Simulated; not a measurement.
A structure of Sr(Hf,Sn)O3 alloy cell HfSnSr2O6 (perovskite start) off equilibrium:

```
CELL_PARAMETERS angstrom
      4.08935     4.13452     0.00078
     -4.09021     4.13540    -0.00088
      0.00166    -0.00011     8.17666
ATOMIC_POSITIONS crystal
  Sr 0.99370 0.00251 0.00011
  Sr 0.00555 0.99604 0.50191
  Sr 0.50096 0.49432 0.00193
  Sr 0.49845 0.50398 0.49962
  Sn 0.49992 0.99913 0.25054
  Hf 0.49970 0.99919 0.75058
  Hf 0.99996 0.49909 0.25071
  Sn 0.99966 0.49938 0.75060
  O  0.53788 0.94038 0.00019
  O  0.46168 0.05806 0.50086
  O  0.96395 0.55844 0.00094
  O  0.03581 0.44047 0.50031
  O  0.25966 0.73896 0.26391
  O  0.25075 0.74889 0.73563
  O  0.74149 0.25868 0.23656
  O  0.74849 0.24962 0.76484
  O  0.24193 0.24132 0.20252
  O  0.24893 0.24797 0.79878
  O  0.75871 0.75718 0.29860
  O  0.75049 0.75069 0.70231
```

Calculation: PBE (plane waves to 420 eV, PAW). Spin–orbit coupling is left out. Its k-point mesh 4×4×3, Fermi–Dirac width 0.01 eV.

Problem. What forces act on the atoms (eV/Å, in the order given), and what is the pressure?

Solution. 
```
atom      Fx      Fy      Fz
----  ------  ------  ------
Sr1    0.006   0.006  -0.013
Sr2   -0.002  -0.001   0.000
Sr3   -0.017   0.003  -0.021
Sr4    0.014   0.001   0.017
Sn5    0.013   0.009   0.009
Hf6   -0.009  -0.001   0.004
Hf7   -0.002   0.022  -0.014
Sn8    0.009  -0.006   0.015
O9     0.059  -0.060   0.165
O10   -0.055   0.064  -0.175
O11   -0.059   0.070  -0.154
O12    0.068  -0.081   0.142
O13    0.020   0.162   0.059
O14    0.002  -0.163  -0.024
O15   -0.030  -0.199  -0.045
O16   -0.001   0.185   0.034
O17    0.143  -0.039  -0.053
O18   -0.156  -0.005   0.064
O19   -0.165   0.036   0.056
O20    0.161  -0.003  -0.064
```

Pressure: 0.46 GPa.
